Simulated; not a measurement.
A computed series for Cu3N: alloy series

Base system: Cu3N (space group Pm-3m, No. 221).

```cif
data_Cu3N
_chemical_formula_sum 'N1 Cu3'
_space_group_name_H-M_alt 'Pm-3m'
_space_group_IT_number 221
_space_group_name_Hall '-P 4 2 3'
_cell_length_a 3.82686
_cell_length_b 3.82686
_cell_length_c 3.82686
_cell_angle_alpha 90.000
_cell_angle_beta 90.000
_cell_angle_gamma 90.000
loop_
_atom_site_label
_atom_site_type_symbol
_atom_site_symmetry_multiplicity
_atom_site_Wyckoff_symbol
_atom_site_fract_x
_atom_site_fract_y
_atom_site_fract_z
_atom_site_occupancy
N1 N 1 a 0.00000 0.00000 0.00000 1
Cu1 Cu 3 d 0.00000 0.00000 0.50000 1
```

The other end (x = 1) is Zn₃N (space group Pm-3m, No. 221; a hypothetical phase, not in the database extracts checked): 17.77 Å³/atom, gap zero; this end may not be an ambient phase.

Zn replaces a fraction x of Cu; each row is one arrangement (x, atoms in the cell, starting space group or random), fully relaxed.

Method: PBE (plane waves to 420 eV, PAW, without spin-orbit coupling).

Notes on the quantities. mixing energy: to 0.01 eV only: unlike meshes or grids; against an end that may be hypothetical; deviation of the volume from the linear: Vegard-type) interpolation.

```csv
variant,mixing energy,deviation of the volume from the linear,shortest interatomic distance
base,–,–,3.616 bohr
"x(Zn) = 0.333, 4 atoms, P4/mmm",+0.05 eV/atom,+0.5 %,3.628 bohr
"x(Zn) = 0.667, 8 atoms, P4/mmm",+0.05 eV/atom,+0.6 %,3.719 bohr
"x(Zn) = 0.667, 8 atoms, P4_2/mmc",0.00 eV/atom,+41.2 %,3.499 bohr
"x(Zn) = 0.833, 8 atoms, I4/mmm",+0.02 eV/atom,+0.5 %,3.669 bohr
```

Each cell is one ordered arrangement of few atoms, which overstates ordering effects compared with a random alloy. Stability against distortions was not tested. All final runs are without spin polarisation. An odd electron count without spin: ZnCu2N, Zn3N and Zn5CuN2. ZnCu2N, Zn3N, Zn2CuN and Zn5CuN2 have a high density of states at the Fermi level and may be magnetic at this level. Under x(Zn) = 0.667, 8 atoms, P4_2/mmc the cell changed shape so far that it is another structure. A zero or small gap of Cu3N and Zn2CuN can be the functional's error rather than a property of the material.

The program is an electronic-structure code.
